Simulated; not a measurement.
Functionals compared on SiH3 on the 1x1 (10-10) surface of wurtzite GaN (cut with top plane Ga + N), one in a 2x1 cell, started at the site 'top Ga #2', in the program (plane waves, PAW). The structure was relaxed with PBE; the other rows are single points on it, each with its references at the same level. Cutoff 420 eV (500 eV for r2SCAN). The points keep PBE's geometry, so the relaxation of a polaron and the settling of charge on one site are left out.

Host crystal: wurtzite GaN, with a band gap (PBE, scalar-relativistic without spin-orbit coupling).

Set-up: 36 atoms, 9.3 Å thick at the start under the adsorbate (thin: gaps and levels are the slab's own); mesh 3x4x1; 0.01 eV smearing; dipole correction on; 16 atoms held, the rest relaxed; no symmetry held; spin-polarised, ending metallic with about 0.5 μB a cell (the odd electron is spread over partly filled bands, so this fractional moment, alike in all rows, hangs on the coarse mesh and is no property of the functional or the bond); orders that need a larger cell were not tried, no spin-orbit, no U, no dispersion correction. At the end it is bonded to N. In PBE it is, or lies within 0.03 eV of, the lowest of the starts that converged. These notes are the PBE run's. r2SCAN: The program's check for a lower electronic state was not made. Adsorption energies are against SiH4(g) − ½ H2(g). A negative adsorption energy means that the adsorbate is more stable on the surface than in its reference.

```csv
functional,adsorption energy (eV),magnetic moment of the cell (μB),rough cost of the single point
PBE,-0.59,0.50,–
RPBE,-0.36,0.50,about 6 core-minutes (a rough figure)
r2SCAN,-0.68,0.50,around 10 core-minutes (rough)
```

The program is an electronic-structure code.
